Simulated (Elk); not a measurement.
A user runs Elk on Cu₃W (Pm-3m, 4 atoms in the cell) and asks whether the run is sound. The aim is a self-consistent single point with DFT, PBE, all-electron FP-LAPW, Elk's shipped species files, APW+lo basis with extra local orbitals.

Cell that was meant: a = 3.7207 Å, b = 3.7207 Å, c = 3.7207 Å, α = 90.00°, β = 90.00°, γ = 90.00°.

Part of the input:

```
  1
  0.0000000000  0.0000000000  0.0000000000    0.0 0.0 0.0
```

Log, with long lists cut:

```
│ Elk code version 10.2.4 │

All units are atomic (Hartree, Bohr, etc.)

│ Ground-state run starting from atomic densities │

   [... lines left out ...]

k-point grid :      1     1     1
Total number of k-points :        1

   [... lines left out ...]

Conduction state local-orbitals added automatically
Total number of local-orbitals :  347

Exchange-correlation functional :     20     0     0
 Perdew-Burke-Ernzerhof, Phys. Rev. Lett. 77, 3865 (1996)
 gradient requirement :    1
 generalised gradient approximation (GGA)

Smearing type :    0
 Gaussian
Smearing width :   0.3674930000E-02
Effective electronic temperature (K) :    1160.451112

Mixing type :    3
 Broyden mixing, J. Phys. A: Math. Gen. 17, L317 (1984)

Kohn-Sham potential initialised from atomic data
│ Self-consistent loop started │
│ Loop number : 1 │
 total energy                :     -21075.6172386
│ Loop number : 2 │
 total energy                :     -21077.5403461
RMS change in Kohn-Sham potential (target) :   0.6347355201     (  0.1000000000E-05)
Absolute change in total energy (target)   :    1.923107500     (  0.1000000000E-03)
│ Loop number : 3 │
 total energy                :     -21125.3953162
RMS change in Kohn-Sham potential (target) :   0.3314498740     (  0.1000000000E-05)
Absolute change in total energy (target)   :    48.33574696     (  0.1000000000E-03)
   [... lines left out ...]
Absolute change in total energy (target)   :   0.7860945734E-03 (  0.1000000000E-03)
│ Loop number : 20 │
 total energy                :     -21131.1406514
RMS change in Kohn-Sham potential (target) :   0.9226364068E-07 (  0.1000000000E-05)
Absolute change in total energy (target)   :   0.2518930414E-03 (  0.1000000000E-03)
│ Loop number : 21 │
 total energy                :     -21131.1406413
RMS change in Kohn-Sham potential (target) :   0.8158668012E-07 (  0.1000000000E-05)
Absolute change in total energy (target)   :   0.7304481187E-04 (  0.1000000000E-03)
Convergence targets achieved

│ Loop number : 22 │

Energies :
 Fermi                       :     0.412904608659
 total energy                :     -21131.1406358

Density of states at Fermi energy :    921.1433973
 (states/Hartree/unit cell)

Estimated indirect band gap :   0.4361667575E-01
 from k-point      1 to k-point      1
Estimated direct band gap   :   0.4361667575E-01
 at k-point      1

Charges :
 core                        :    82.00000000
 valence                     :    79.00000000
 interstitial                :    5.692180955
 muffin-tins (core leakage)
  species :    1 (Cu)
   atom    1                 :    27.78155818     (  0.6160936875E-03)
   atom    2                 :    27.78155818     (  0.6160936875E-03)
   atom    3                 :    27.78155818     (  0.6160936875E-03)
  species :    2 (W)
   atom    1                 :    71.96314450     (  0.8188792151E-06)
 total in muffin-tins        :    155.3078190
 total calculated charge     :    160.9832599
 total charge                :    161.0000000
 error                       :   0.1674010847E-01

│ Self-consistent loop stopped │
```

Question: Can these results be used? Check the input.

Answer: The run is not sound. The fault is a single k-point for a small metallic cell. One k-point cannot sample the Fermi surface of a small cell. To fix it, use a converged k-point mesh. The run converged in 22 iterations without an error; against the sound input the total energy goes up by 2.09 eV/atom.

An input that runs soundly differs in these lines (not the only fix; some lines may just follow from the change or write a value another way):
```diff
+ngridk
+  7 7 7
+
```

With that input, the run converged in 18 iterations: total energy -575015.9789 eV; Fermi level (on the code's own zero) 9.42 eV (DFT, PBE, all-electron FP-LAPW, Elk's shipped species files, APW+lo basis with extra local orbitals).

On the sound input: the starting cell was generated: these elements placed on a structure prototype, without a prior relaxation; it need not be a known phase or ordering of this composition. Spin-orbit coupling is off. Spin polarisation is off. Values depend on the basis (sphere radii, cutoffs, local orbitals), which need not be converged. The log's line on a gap gives a spacing of levels on this mesh, which the program prints for metals too.
